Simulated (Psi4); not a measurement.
Psi4 1.11, HF/def2-svp, scf_type pk: Ga2(mu-F)2(H)2(F)2 ([F][GaH][F].[F][GaH][F]), 8 atoms. The geometry is a generated start, not checked to be a minimum at this level.

```yaml
task: energy
method: scf
basis: def2-svp
memory: 7 GB
e_convergence: 1e-08
d_convergence: 1e-07
guess: auto, which took SAD (default)
diis_max_vecs: 10 (default)
scf_initial_accelerator: adiis (default)
basis_functions: 130
```

```xyz
8

Ga     1.0332    -0.9643     0.6604
Ga    -1.0260     0.9601    -0.6655
H     -0.8593     2.3937    -0.2992
F      2.1562    -0.2499     1.7557
F      0.7897     0.1489    -0.9434
H      0.8888    -2.4065     0.3206
F     -0.7857    -0.1790     0.9141
F     -2.1969     0.2970    -1.7426
```

The reference run uses exact four-centre integrals (scf_type = pk). Each setting ran once; only counts and results are compared.

Measured:

```json
[
 {"setting": "scf_type = cd, cholesky_tolerance = 1e-06", "energy against the reference": "+0.13 meV/atom"},
 {"setting": "scf_type = cd, cholesky_tolerance = 1e-05", "energy against the reference": "+0.29 meV/atom"},
 {"setting": "scf_type = cd, cholesky_tolerance = 0.0001 (default)", "energy against the reference": "+3.6 meV/atom"},
 {"setting": "scf_type = cd, cholesky_tolerance = 0.001", "energy against the reference": "+57 meV/atom"}
]
```

Estimate the difference from the reference for scf_type = cd, cholesky_tolerance = 0.01.

energy against the reference: +1000 meV/atom. Total energies are compared; such shifts often cancel in part in energy differences.
